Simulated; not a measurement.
Starting geometry of a relaxation of a model of amorphous silicon (Si$_{72}$), as a machine-learned potential (CHGNet) and a short ab initio anneal left it, thermal displacements included (the thermostat lags, so the frame can be far hotter than the set 300 K). It is a model cell: composition and starting density were chosen by hand, and all elements were melted together.

```
Si
1.0
   11.39904     0.00000     0.00000
    0.00000    11.39904     0.00000
    0.00000     0.00000    11.39904
Si
72
Direct
  0.35106   0.29126   0.55415
  0.42365   0.10805   0.55860
  0.72489   0.68558   0.40291
  0.55168   0.79018   0.22523
  0.41708   0.95992   0.06053
  0.69035   0.90904   0.59103
  0.11569   0.99841   0.81097
  0.33813   0.46730   0.08824
  0.37744   0.67359   0.07213
  0.53888   0.01188   0.30568
  0.09810   0.38071   0.36282
  0.06164   0.81481   0.34704
  0.15630   0.50310   0.61458
  0.00459   0.67690   0.64764
  0.69297   0.63381   0.19395
  0.26320   0.74501   0.86267
  0.04624   0.32795   0.71532
  0.62210   0.96572   0.12679
  0.91757   0.15958   0.17250
  0.66964   0.45350   0.10874
  0.57983   0.85358   0.43536
  0.94098   0.53483   0.34730
  0.30365   0.57563   0.75188
  0.58166   0.57612   0.50958
  0.54810   0.56177   0.98795
  0.35621   0.83425   0.21964
  0.37094   0.07127   0.74906
  0.61016   0.36300   0.29173
  0.44408   0.44053   0.40601
  0.90748   0.71972   0.46902
  0.88123   0.18134   0.97748
  0.96042   0.91994   0.48638
  0.89323   0.26410   0.33063
  0.23469   0.73024   0.40378
  0.66971   0.17151   0.34478
  0.09344   0.22166   0.02598
  0.20661   0.47464   0.92579
  0.02035   0.12824   0.44708
  0.80087   0.95583   0.26115
  0.19516   0.12092   0.29599
  0.13791   0.27630   0.54476
  0.12352   0.95201   0.01827
  0.89847   0.50164   0.14060
  0.18877   0.28636   0.85130
  0.48073   0.47285   0.79226
  0.31943   0.99204   0.38842
  0.77104   0.79210   0.08826
  0.26925   0.85386   0.55013
  0.25500   0.52809   0.39724
  0.77117   0.28644   0.61835
  0.90004   0.01926   0.81557
  0.85829   0.07324   0.61998
  0.46717   0.76332   0.58535
  0.65871   0.48458   0.69401
  0.76734   0.87094   0.87341
  0.03214   0.98430   0.19429
  0.36895   0.28110   0.75956
  0.77666   0.39071   0.44795
  0.64342   0.11185   0.54915
  0.86824   0.49490   0.72883
  0.66633   0.66055   0.81658
  0.19120   0.76844   0.06316
  0.25250   0.09439   0.09538
  0.40569   0.90794   0.86155
  0.58048   0.85435   0.76750
  0.98461   0.73036   0.16302
  0.89376   0.67657   0.84199
  0.04081   0.60456   0.98343
  0.87708   0.30916   0.80709
  0.17946   0.54732   0.19642
  0.05736   0.37008   0.15406
  0.13293   0.83278   0.68922
```

Method: PBE, scalar-relativistic without spin-orbit coupling (plane waves to 420 eV, PAW). Sampling: one k-point at (1/4, 1/4, 1/4); Fermi-Dirac width 0.05 eV; no spin polarisation. The cell is held.

Cut-offs for bonds: Si-Si 2.72 Å.

Problem. What does the relaxation do?

Solution. The energy falls by 191 meV/atom in 51 steps, and the largest force component goes from 2.06 to 0.023 eV/Å. The run converged. Stress components of up to 1.6 GPa stay. Mean coordination at one set of cut-offs (metal atoms count anions alone where O, N, F or Cl are present): Si 4.08 to 4.11. A later run seeded with moments lost them.

Problem. Which 12 atoms move most, and how (Å, apart from the cell's own change and a common shift)?

Solution. 
```csv
atom,dx,dy,dz
Si43,-0.41,-1.46,-1.09
Si60,-1.04,1.36,-0.70
Si68,-0.98,-1.23,-0.92
Si69,0.14,1.37,-1.08
Si3,-1.05,-0.11,-0.58
Si63,0.73,0.88,0.33
Si32,-0.72,-0.37,-0.81
Si33,-0.66,-0.84,0.34
Si15,0.97,-0.31,0.28
Si65,0.77,0.36,0.61
Si42,0.74,0.71,0.19
Si38,-0.70,-0.51,0.50
```
